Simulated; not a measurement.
Structures of equal composition on the (110) surface of germanium: Sn on one of 2 atoms of the third shell, Cl on every dangling bond; Sn on one of 2 surface atoms, Cl on every dangling bond; Sn on one of 2 atoms under the surface, Cl on every dangling bond. The slabs share one bottom face, and each structure is named by its start. These are constructed structures in small cells; real faces may alloy, dewet or reconstruct in larger ones, and not all known structures of the face are among them. Slabs of about 16 Å with all that they carry, Fermi-Dirac smearing of 0.025 eV. Bottom of the slabs: built like the top, H on every dangling bond, free. Relaxed from the named starts with such symmetry as they have, on meshes of like density; energies extrapolated to zero smearing; no spin-orbit coupling, no U. Spin-polarised runs, if any, are marked in brackets, and their order is one that fits the cell; the others ran without spin. Where a second, spin-polarised start was run, the lower counts.

Level of theory: PBE (plane waves to 420 eV, PAW).

Q: Put the candidates in order of energy per 1x1 cell, lowest first, for PBE.

A: Sn on one of 2 atoms under the surface, Cl on every dangling bond (0.000 eV (like top atoms buckled by 0.9 Å), no gap over 0.04 eV on the mesh), Sn on one of 2 atoms of the third shell, Cl on every dangling bond (0.012 eV (like top atoms buckled by 0.7 Å), a narrow gap of 0.08 eV by band count), Sn on one of 2 surface atoms, Cl on every dangling bond (0.023 eV, a narrow gap of 0.06 eV by band count)
